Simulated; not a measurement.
## A worked fit of the energy against the cutoff, with one run withheld: TiB2 (P6mm, 3 atoms in the cell)

```yaml
crystal:
  lattice:
    - [1.50743, -2.61094, 0.00000]
    - [1.50743, 2.61094, 0.00000]
    - [0.00000, 0.00000, 3.21385]
  atoms:
    - { symbol: Ti, position: [0.00000, 0.00000, 0.01556] }
    - { symbol: B, position: [0.33333, 0.66667, 0.50000] }
    - { symbol: B, position: [0.66667, 0.33333, 0.50000] }
```

Method: PBE (plane waves, PAW).

Base settings: basis.ecutwfc = 420 eV; kpoints.mp_grid.grid = 13 13 10; hamiltonian.xc = pbe; hamiltonian.pseudopotentials = {kind: paw} (the program's default PAW files); scf.occupations.method = fermi_dirac; scf.occupations.width = 0.1 eV.

The last step of the ladder, which sets the zero, is basis.ecutwfc = 1010 eV.

The starting cell has typed, rounded lattice constants, without a prior relaxation at this level. Its lattice was rescaled by up to half a per cent. One atom was moved a little off its site on purpose. Spin polarisation is off.

An empirical form for the window shown: the miss falls exponentially with the largest wave vector, which goes as √cutoff: ln(ΔF) = a + b·√cutoff.

```
basis.ecutwfc  √cutoff (√eV)  F less the last step's (meV/atom)  ln of it
-------------  -------------  ---------------------------------  --------
230 eV                15.166                             891.63     6.793
250 eV                15.811                             466.15     6.145
295 eV                17.176                                  ?         ?
335 eV                18.303                              20.77     3.034
380 eV                19.494                               5.21     1.651
```

Question: Fit the line to the 4 rows given and predict the withheld one.

Answer: Means: x̄ = 17.194, ȳ = 4.4057. Σ(x − x̄)(y − ȳ) = -15.10 and Σ(x − x̄)² = 12.55, so b = -1.204 and a = ȳ − b·x̄ = 25.107; ΔF halves for each 0.58 in √cutoff. The largest residual of the fitted rows is 0.074. At x = 17.176 the line gives 4.427, that is 83.7 meV/atom. The run gave 89.28 meV/atom, a miss of 5.58 meV/atom (6 %). The table is a window of a longer ladder. The rows were chosen because the form fits them, the withheld one included, so this shows the method and is no test of the form.

Left out of this page: 10 runs of the series outside the window shown, repeating another row's setting, or not comparable.

Keys are those of the program.
